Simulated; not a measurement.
Si: uniaxial strain ε_zz = −2.50 %

Consider Si in the diamond structure (space group Fd-3m, No. 227; a = 5.4338 Å). Axes: x, y, z lie along the cube axes.

One thing is altered: uniaxial strain ε_zz = −2.50 %, all other strain components held at zero; the atoms relax in the strained cell.

Computed with an electronic-structure code, PBEsol, PAW, cutoff 420 eV, spin-orbit coupling left out. Settings: 11×11×11 k-points, 0.05 eV Fermi–Dirac smearing.

| quantity | base | changed | shift |
|---|---|---|---|
| volume per atom | 20.05 Å³ | 19.55 Å³ | -0.50 Å³ |
| space group | Fd-3m (No. 227) | I4_1/amd (No. 141) | – |
| shortest interatomic distance | 235.3 pm | 233.3 pm | -1.94 pm |
| energy relative to the base (free energy F) | 0 meV/atom | +6.2 meV/atom | +6.2 meV/atom |
| pressure (mean of the normal stresses, compression positive) | -0.01 GPa | 2.47 GPa | +2.48 GPa |
| band gap | 0.47 eV | 0.15 eV | -0.314 eV |
| gap character | – | indirect, Γ → Γ–M (87 % along) | – |
| smallest direct gap | 2.52 eV | 2.36 eV | -0.16 eV |
| electron mass | 0.93 mₑ along k, 0.19 mₑ across (off the special points) | 0.91 mₑ along k, 0.19 mₑ across (off the special points) | – |
| hole mass | – | 0.18 mₑ along z, 0.24 mₑ across (at Γ) | – |
| valence-band top at Γ (three highest levels, from the VBM) | 0.00, 0.00, 0.00 eV | 0.00, -0.17, -0.17 eV | – |
| stress (xx, yy, zz, yz, xz, xy; compression positive) | – | (1.72, 1.72, 3.97, 0.00, 0.00, 0.00) GPa | – |

Effective masses come from finite differences of ±0.01 Å⁻¹. Along k means along the line from Γ to the band edge. Stability against distortions was not tested. A zero or small gap of Si under uniaxial strain ε_zz = −2.50 % can be the functional's error rather than a property of the material. Labels are those of the standard path for the cell's own space group.
